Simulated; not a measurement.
```
CELL_PARAMETERS angstrom
      2.51904     0.00000     0.00000
     -1.25952     2.18156     0.00000
      0.00000     0.00000    18.67199
ATOMIC_POSITIONS crystal
  C  0.00000 0.00000 0.00038
  C  0.00000 0.00000 0.08443
  C  0.66667 0.33333 0.11223
  C  0.66667 0.33333 0.19500
  C  0.33333 0.66667 0.22264
  C  0.33333 0.66667 0.30546
  C  0.00000 0.00000 0.33310
  C  0.00000 0.00000 0.41592
  C  0.66667 0.33333 0.44356
  C  0.66667 0.33333 0.52632
  C  0.33333 0.66667 0.55415
  C  0.33333 0.66667 0.63811
  C  0.66667 0.33333 0.66616
  C  0.66667 0.33333 0.75003
  C  0.33333 0.66667 0.77808
  C  0.33333 0.66667 0.86202
  C  0.66667 0.33333 0.88987
  C  0.66667 0.33333 0.97256
```

Level of theory: PBE (plane waves to 420 eV, PAW). Scalar-relativistic, without spin–orbit coupling; PBE gaps are too small against experiment. Its k-point mesh 9×9×2, Fermi–Dirac width 0.01 eV.

Which polytype is this, and how does it compare with the cubic form?

C 9H (hcccchhhc), stacking ACBACBCBC, hexagonality 44 %, space group P3m1 (a stacking that need not occur in nature); +9.6 meV/atom against 3C, layer spacing over a = 0.8236 (ideal 0.8165).
